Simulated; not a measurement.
Consider a 16-atom cell of W(C,N) started in the WC type structure, site fractions C 0.125, N 0.875, short-range order -0.14 in the first shell of the mixed sites (0 is random, a negative value favours unlike neighbours), space group C2 at the end. Its start:

```yaml
crystal:
  lattice:
    - [-2.86868, 4.96838, 0.00000]
    - [-2.86868, -4.96838, 0.00000]
    - [2.86868, 0.00000, 5.83800]
  atoms:
    - { symbol: W, position: [0.99821, 0.49736, 0.99778] }
    - { symbol: W, position: [0.25264, 0.75179, 0.50222] }
    - { symbol: W, position: [0.50122, 0.50086, 0.00209] }
    - { symbol: W, position: [0.75057, 0.75192, 0.50249] }
    - { symbol: W, position: [0.99808, 0.99943, 0.99751] }
    - { symbol: W, position: [0.24914, 0.24877, 0.49791] }
    - { symbol: W, position: [0.50041, 0.99957, 0.99777] }
    - { symbol: W, position: [0.75043, 0.24959, 0.50222] }
    - { symbol: N, position: [0.95865, 0.29257, 0.25122] }
    - { symbol: N, position: [0.20880, 0.54120, 0.75000] }
    - { symbol: N, position: [0.45861, 0.29139, 0.25000] }
    - { symbol: N, position: [0.70752, 0.54183, 0.75000] }
    - { symbol: N, position: [0.95861, 0.79139, 0.25000] }
    - { symbol: N, position: [0.20817, 0.04248, 0.75000] }
    - { symbol: N, position: [0.45743, 0.79135, 0.24878] }
    - { symbol: C, position: [0.70817, 0.04183, 0.75000] }
```

The mixing enthalpy is taken against the end members in the WC type type (which need not be the stable form of WC and WN), relaxed in the same cell and mesh.

The numbers are results of PBE (plane waves to 420 eV, PAW), not measurements. Scalar-relativistic, without spin–orbit coupling; with elements this heavy it can move edges by tenths of an eV. Its k-point mesh 7×7×6, Fermi–Dirac width 0.05 eV.

| end member | weight | volume per atom (Å³) |
|---|---|---|
| WC | 0.125 | 10.53 |
| WN | 0.875 | 10.34 |

### Question
Predict the alloy's volume, bond lengths and mixing enthalpy.

### Answer
- volume per atom = 10.36 Å³
- N–W bonds = 2.204 Å on average, from 2.186 to 2.225 (42)
- C–W bonds = 2.179 Å on average, from 2.178 to 2.179 (6)
- mixing enthalpy per site of the mixed sublattice = -53 meV
- departure of the mean lattice parameter from Vegard's line = under 0.15 %, inside the noise of the relaxations
